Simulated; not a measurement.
## GaAgS2 under a change: uniaxial strain ε_zz = −0.99 %

The parent structure is GaAgS2 in the chalcopyrite structure (space group I-42d, No. 122; a = 5.6513 Å, c = 10.4988 Å). Axes: x, y, z lie along a, b, c of the conventional cell.

It is then changed as follows: the cell is compressed by 0.99 % along z with no lateral relaxation; the atoms relax in the strained cell.

Method: PBEsol, spin-orbit coupling left out. k-mesh 8×8×8 (Γ-centred); smearing 0.05 eV (Fermi–Dirac).

The volume per atom shrinks by 0.21 Å³ (20.96 Å³ → 20.75 Å³) and the space group is still I-42d (No. 122). The shortest interatomic distance drops by 0.007 Å to 2.282 Å and the energy goes up by 0.6 meV/atom. The pressure (mean of the normal stresses, compression positive) goes from zero to 0.72 GPa and the band gap goes up by 0.04 eV, from 0.93 eV to 0.97 eV. The gap character stays direct at Γ and the electron mass goes from 0.12 mₑ along c, 0.14 mₑ across (at Γ) to 0.12 mₑ along z, 0.14 mₑ across (at Γ). The valence-band top at Γ (three highest levels, from the VBM) goes from 0.00, -0.26, -0.26 eV to 0.00, -0.27, -0.27 eV and the stress (xx, yy, zz, yz, xz, xy; compression positive) comes out as (0.65, 0.65, 0.86, 0.00, 0.00, 0.00) GPa.

Effective masses come from finite differences of ±0.01 Å⁻¹. Whether these cells are dynamically stable was not tested.
